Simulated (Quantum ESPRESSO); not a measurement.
A self-consistent single point of a (001) slab of Hf (cut from a parent of space group no. 194; 4 atoms in the cell) with Quantum ESPRESSO.

Computed with PBE, SSSP 1.1.2 efficiency (PBE) pseudopotentials (plane waves; Quantum ESPRESSO).

```xyz
4
Lattice="3.2060 0.0000 0.0000 -1.6030 2.7764 0.0000 0.0000 0.0000 21.6129" Properties=species:S:1:pos:R:3 pbc="T T T"
Hf     1.6030     0.9255     7.0000
Hf     0.0000     1.8510     9.5376
Hf     1.6030     0.9255    12.0752
Hf     0.0000     1.8510    14.6129
```

Reference input (self-consistent single point, DFT, PBE, plane waves, SSSP 1.1.2 efficiency (PBE) pseudopotentials): ecutwfc = 60 Ry; occupations = smearing; smearing = fermi-dirac; degauss = 0.0073499 Ry; potentials = {Hf: Hf-sp.oncvpsp.upf}; K_POINTS = automatic 6 6 1 0 0 0; conv_thr = 1e-11 Ry; mixing_beta = 0.3. This run's input differs from it in these lines:

```diff
@@ -14,3 +14,3 @@
     ntyp = 1
-    ecutwfc = 60
+    ecutwfc = 42
     occupations = 'smearing'
```

Output, abridged:

```
     Self-consistent Calculation

     iteration #  1     ecut=    42.00 Ry     beta= 0.30

     negative rho (up, down):  3.849E-05 0.000E+00

     total energy              =    -449.91762612 Ry
     estimated scf accuracy    <       2.80662460 Ry

     iteration #  2     ecut=    42.00 Ry     beta= 0.30

     total energy              =    -449.30108244 Ry
     estimated scf accuracy    <      60.22833540 Ry

     iteration #  3     ecut=    42.00 Ry     beta= 0.30

     total energy              =    -451.19799046 Ry
     estimated scf accuracy    <       1.56702589 Ry

   [... 16 blocks of this kind left out ...]

     iteration # 20     ecut=    42.00 Ry     beta= 0.30

     total energy              =    -451.15219011 Ry
     estimated scf accuracy    <          1.9E-11 Ry

     iteration # 21     ecut=    42.00 Ry     beta= 0.30
     End of self-consistent calculation

     the Fermi energy is     4.6111 ev

!    total energy              =    -451.15219011 Ry
     estimated scf accuracy    <          8.1E-13 Ry
     smearing contrib. (-TS)   =      -0.01682218 Ry
     internal energy E=F+TS    =    -451.13536793 Ry

     convergence has been achieved in  21 iterations

     Forces acting on atoms (cartesian axes, Ry/au):

     atom    1 type  1   force =     0.00000000    0.00000000    0.02165021
     atom    2 type  1   force =    -0.00000000    0.00000000   -0.03066382
     atom    3 type  1   force =     0.00000000   -0.00000000    0.03066382
     atom    4 type  1   force =     0.00000000    0.00000000   -0.02165021

     Total force =     0.053085     Total SCF correction =     0.000004

          total   stress  (Ry/bohr**3)                   (kbar)     P=      -38.76
  -0.00026551   0.00000000   0.00000000          -39.06        0.00        0.00
   0.00000000  -0.00026551   0.00000000            0.00      -39.06        0.00
   0.00000000   0.00000000  -0.00025936            0.00        0.00      -38.15

   JOB DONE.
```

The run converged in 21 iterations. Against the reference run the free energy rises by 75.2 meV/atom and the largest force moves little (0.789 to 0.788 eV/Å). The stress is far from converged at the lower cutoff: the pressure goes from -19.1 to -38.8 kbar with the geometry unchanged.

The starting cell has typed, rounded lattice constants, without a prior relaxation at this level. The slab is cut from that crystal, and its faces are unrelaxed. Its lattice was rescaled by up to half a per cent.

Cost on one core of a shared machine: roughly 30 s.
